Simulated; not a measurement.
Start of a relaxation of (Ga,Si)(P,Si) alloy cell GaPSi6 (zinc blende start), prepared with a machine-learned potential:

```yaml
crystal:
  lattice:
    - [0.00966, 5.49690, 5.49936]
    - [5.49715, 0.01022, 5.49879]
    - [5.50192, 5.50110, 0.00545]
  atoms:
    - { symbol: Si, position: [0.00169, 0.99759, 0.00076] }
    - { symbol: Si, position: [0.00031, 0.00067, 0.50029] }
    - { symbol: Ga, position: [0.99791, 0.49802, 0.99658] }
    - { symbol: Si, position: [0.00242, 0.50068, 0.49772] }
    - { symbol: Ga, position: [0.50092, 0.00052, 0.99927] }
    - { symbol: Si, position: [0.49852, 0.00115, 0.50010] }
    - { symbol: Si, position: [0.49947, 0.50086, 0.99952] }
    - { symbol: Si, position: [0.50013, 0.49999, 0.50045] }
    - { symbol: Si, position: [0.11825, 0.11696, 0.13302] }
    - { symbol: P, position: [0.12637, 0.12385, 0.62373] }
    - { symbol: P, position: [0.13065, 0.63089, 0.13001] }
    - { symbol: Si, position: [0.12974, 0.62896, 0.61507] }
    - { symbol: Si, position: [0.62646, 0.12828, 0.12857] }
    - { symbol: Si, position: [0.62789, 0.12846, 0.61621] }
    - { symbol: Si, position: [0.61590, 0.61721, 0.13365] }
    - { symbol: Si, position: [0.62337, 0.62592, 0.62504] }
```

Calculation: PBE (plane waves to 420 eV, PAW). No spin–orbit coupling. Its k-point mesh 4×4×4, Fermi–Dirac width 0.01 eV.

Held fixed: nothing of the cell; free forces relaxed under 0.03 eV/Å.

What does it relax into, and how much energy is released?

The energy falls by 0.363 eV, and the end has space group P1.

```yaml
crystal:
  lattice:
    - [0.02950, 5.45535, 5.51731]
    - [5.43333, 0.01428, 5.53255]
    - [5.47007, 5.50740, -0.02248]
  atoms:
    - { symbol: Si, position: [0.99819, 0.99919, 0.01064] }
    - { symbol: Si, position: [0.99807, 0.99969, 0.49404] }
    - { symbol: Ga, position: [0.99462, 0.49669, 0.99806] }
    - { symbol: Si, position: [0.00220, 0.50702, 0.49643] }
    - { symbol: Ga, position: [0.50408, 0.99835, 0.99633] }
    - { symbol: Si, position: [0.50685, 0.00297, 0.49582] }
    - { symbol: Si, position: [0.50176, 0.50007, 0.00490] }
    - { symbol: Si, position: [0.50244, 0.49907, 0.49432] }
    - { symbol: Si, position: [0.12955, 0.11950, 0.12842] }
    - { symbol: P, position: [0.12631, 0.12314, 0.62437] }
    - { symbol: P, position: [0.12617, 0.62356, 0.12392] }
    - { symbol: Si, position: [0.13051, 0.62611, 0.62419] }
    - { symbol: Si, position: [0.62011, 0.12506, 0.12475] }
    - { symbol: Si, position: [0.62309, 0.12826, 0.62680] }
    - { symbol: Si, position: [0.61678, 0.62607, 0.13107] }
    - { symbol: Si, position: [0.61925, 0.62524, 0.62595] }
```
